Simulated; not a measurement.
**What 2 layers does to BN**

Take BN in the h-BN type structure (space group P6_3/mmc, No. 194; a = 2.5064 Å, c = 6.6147 Å; layered, stacked along the Cartesian z axis) as the base.

The change: a free-standing slab of 2 layers (4 atoms, 2 a layer) is cut normal to the stacking axis, with 15 Å of vacuum and the in-plane cell relaxed.

Calculations: plane-wave PAW DFT at the PBE-D3(BJ) level (unnamed code 420 eV), no SOC. Settings: 15×15×1 k-points, 0.05 eV Fermi–Dirac smearing, for the changed cell.

| quantity | base | changed | shift |
|---|---|---|---|
| layer's space group (with vacuum) | – | P-3m1 (No. 164) | – |
| shortest interatomic distance | 144.7 pm | 144.8 pm | +0.1 pm |
| band gap | 4.24 eV | 4.48 eV | +0.24 eV |
| gap character | – | indirect, K–Γ (5 % along) → M | – |
| smallest direct gap | 4.64 eV | 4.67 eV | +0.036 eV |
| excess energy per area of both faces (slab less bulk energy over the cell's area: twice a surface energy) | – | 0.34 J/m² | – |
| thickness between the outermost nuclei | – | 3.36 Å | – |

The excess energy carries the mismatch between the slab's and the bulk's meshes. No phonon test of stability was made. Labels are those of the standard path for the cell's own space group.
